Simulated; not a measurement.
Given:

```
CELL_PARAMETERS angstrom
      0.00000     2.75554     2.75554
      2.86466     0.00000     2.75554
      2.86466     2.75554     0.00000
ATOMIC_POSITIONS crystal
  Br 0.00000 0.00000 0.00000
  Li 0.50000 0.50000 0.50000
```

No spin polarisation.

Method: PBE (PAW, without spin-orbit coupling). Settings: 10×10×10 k-points, 0.05 eV Fermi–Dirac smearing.

Task: Estimate the stress (xx, yy, zz, yz, xz, xy; compression positive).

Result: (-1.29, -0.63, -0.63, 0.00, 0.00, 0.00) GPa.

Task: What is the computed hole mass?

Result: 0.46 mₑ along x, 1.7 mₑ across (at Γ).

Task: What valence-band top at Γ (three highest levels, from the VBM) does the calculation give?

Result: 0.00, -0.10, -0.10 eV.

Task: What is the computed band gap?

Result: 4.70 eV.

The cells carry an imposed strain or load. Effective masses come from finite differences of ±0.01 Å⁻¹. Whether these cells are dynamically stable was not tested. The cell was made from LiBr in the rock salt structure (space group Fm-3m, No. 225) by this change: uniaxial strain ε_xx = +3.96 %.
